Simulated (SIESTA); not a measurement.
A self-consistent single point of a (001) slab of LiCl (cut from a parent of space group no. 225; 8 atoms in the cell) with SIESTA.

Method: GGA PBEsol, numerical atomic orbitals TZP, PseudoDojo PBEsol standard norm-conserving potentials (rewritten from UPF to PSML) run with SIESTA.

The change in words: vacuum of 3 angstrom (first run: 14 Å). Reference geometry:
```
CELL_PARAMETERS angstrom
      3.64543     0.00000     0.00000
     -3.64543     3.64543     0.00000
      0.00000     0.00000    21.73310
ATOMIC_POSITIONS crystal
  Cl 0.00000 0.50000 0.44070
  Cl 0.00000 0.00000 0.32209
  Cl 0.00000 0.50000 0.67791
  Cl 0.00000 0.00000 0.55930
  Li 0.00000 0.00000 0.44070
  Li 0.00000 0.50000 0.32209
  Li 0.00000 0.00000 0.67791
  Li 0.00000 0.50000 0.55930
```

Reference input (self-consistent single point, DFT, GGA PBEsol, numerical atomic orbitals TZP, PseudoDojo PBEsol standard norm-conserving potentials (rewritten from UPF to PSML)): XC.functional = GGA; XC.authors = PBEsol; potentials = PseudoDojo PBEsol standard; PAO.BasisSize = TZP; PAO.EnergyShift = 0.01 Ry; MeshCutoff = 400 Ry; kgrid.MonkhorstPack = 4 4 1; OccupationFunction = FD; ElectronicTemperature = 50 meV; PAO.Polarization.NonPerturbative = true; MaxSCFIterations = 150; SCF.Mixer.Method = Pulay. This run's input differs from it in these lines:

```diff
@@ -14,3 +14,3 @@
     -3.645432000    3.645432000    0.000000000
-     0.000000000    0.000000000   21.733098000
+     0.000000000    0.000000000   10.733114000
 %endblock LatticeVectors
@@ -18,10 +18,10 @@
 %block AtomicCoordinatesAndAtomicSpecies
-     0.000000000    0.500000000    0.440696000  1
-     0.000000000    0.000000000    0.322089000  1
-     0.000000000    0.500000000    0.677911000  1
-     0.000000000    0.000000000    0.559304000  1
-     0.000000000    0.000000000    0.440696000  2
-     0.000000000    0.500000000    0.322089000  2
-     0.000000000    0.000000000    0.677911000  2
-     0.000000000    0.500000000    0.559304000  2
+     0.000000000    0.500000000    0.379917000  1
+     0.000000000    0.000000000    0.139754000  1
+     0.000000000    0.500000000    0.860246000  1
+     0.000000000    0.000000000    0.620083000  1
+     0.000000000    0.000000000    0.379917000  2
+     0.000000000    0.500000000    0.139754000  2
+     0.000000000    0.000000000    0.860246000  2
+     0.000000000    0.500000000    0.620083000  2
 %endblock AtomicCoordinatesAndAtomicSpecies
```

Output, abridged:

```
        iscf     Eharris(eV)        E_KS(eV)     FreeEng(eV)     dDmax    Ef(eV) dHmax(eV)
   scf:    1    -2574.738283    -2572.203307    -2572.203307  1.396271 -5.320680  1.039804
   scf:    2    -2572.373877    -2572.296065    -2572.296065  0.043093 -5.396924  0.530606
   scf:    3    -2572.366984    -2572.338503    -2572.338503  0.045016 -5.514070  0.197643
   scf:    4    -2572.344128    -2572.341786    -2572.341786  0.010696 -5.574033  0.132969
   scf:    5    -2572.342496    -2572.342168    -2572.342168  0.007594 -5.656663  0.028606
   scf:    6    -2572.342231    -2572.342222    -2572.342222  0.001988 -5.679578  0.010324
   scf:    7    -2572.342231    -2572.342228    -2572.342228  0.000240 -5.677285  0.003539
   scf:    8    -2572.342229    -2572.342229    -2572.342229  0.000317 -5.674732  0.000823
   scf:    9    -2572.342229    -2572.342229    -2572.342229  0.000044 -5.674880  0.000187
   scf:   10    -2572.342229    -2572.342229    -2572.342229  0.000004 -5.674875  0.000134
SCF Convergence by DM+H criterion
max |DM_out - DM_in|         :     0.0000040795
max |H_out - H_in|      (eV) :     0.0001343503
SCF cycle converged after 10 iterations

Using DM_out to compute the final energy and forces

siesta: E_KS(eV) =            -2572.3422

siesta: E_KS - E_eggbox =     -2572.3422

siesta: Atomic forces (eV/Ang):
     1   -0.000000   -0.000000   -0.009881
     2    0.000000   -0.000000   -0.244237
     3    0.000000   -0.000000    0.244237
     4   -0.000000   -0.000000    0.009881
     5    0.000000    0.000000   -0.019694
     6   -0.000000    0.000000   -0.007474
     7   -0.000000    0.000000    0.007474
     8    0.000000    0.000000    0.019694
   Tot   -0.000000   -0.000000   -0.000000
   Max    0.244237
   Res    0.070824    sqrt( Sum f_i^2 / 3N )
   Max    0.244237    constrained

   [... lines left out ...]
siesta: FreeEng =     -2572.342229
   [... lines left out ...]
siesta:     0.013728   -0.000002   -0.000000
siesta:    -0.000002    0.013763   -0.000000
siesta:    -0.000000    0.000000    0.017459

siesta: Cell volume =        142.634225 Ang**3

siesta: Pressure (static):
siesta:                Solid            Molecule  Units
siesta:          -0.00016319         -0.00021467  Ry/Bohr**3
siesta:          -0.01498313         -0.01971024  eV/Ang**3
siesta:         -24.00562165        -31.57928739  kBar
```

The run converged in 10 iterations. Against the reference run the free energy goes down by 61.7 meV/atom, the largest force goes from 0.348 to 0.244 eV/Å and the gap on the mesh goes from 5.759 to 5.872 eV. A vacuum of 3 Å is little wider than the spacing of the layers, so the slab interacts with its periodic images and no longer stands for an isolated one: the lower energy is no sign of a better converged surface.

The starting cell has typed, rounded lattice constants, without a prior relaxation at this level. The slab is cut from that crystal, and its faces are unrelaxed. Its lattice was rescaled by up to half a per cent. Spin polarisation is off, as suits a closed-shell ionic insulator; a gap of a slab can lie between surface states. Values carry the incompleteness of an atom-centred basis.

Cost on one core of a shared machine: roughly 90 s.
